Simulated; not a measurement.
Functionals compared on Cl on the 1x1 (111) surface of ScAl3 (cut with top plane 3 Al + Sc), one in a 1x1 cell, started at the site 'hollow Al-Al-Sc over Al at depth 4.9 Å', in the program (plane waves, PAW). The structure was relaxed with PBE; the other rows are single points on it, each with its references at the same level. Cutoff 420 eV (500 eV for r2SCAN).

Host crystal: ScAl3, a metal or without a clear band gap (PBE).

Slab: 17 atoms, 7.4 Å thick at the start under the adsorbate (thin: gaps and levels are the slab's own); k 6x6x1, smearing 0.1 eV, dipole-corrected; 8 atoms held, the rest relaxed; start symmetry kept, larger cells not searched; no spin, no spin-orbit, no U, no dispersion correction. At the end Cl is still in the hollow, 2.55 Å from Sc and 2.61 Å from each of two Al. In PBE it is, or lies within 0.03 eV of, the lowest of the starts that converged. These notes are the PBE run's. Adsorption energies are against ½ Cl2(g). A negative adsorption energy means that the adsorbate is more stable on the surface than in its reference.

```csv
functional,adsorption energy (eV),work function of the top face (eV),change of the work function (eV),rough cost of the single point
PBE,-2.35,4.45,0.21,–
RPBE,-2.15,4.36,0.20,about 110 core-seconds (a rough figure)
r2SCAN,-2.58,4.48,0.16,about 3 core-minutes (a rough figure)
```

The program is a code for electronic structure.
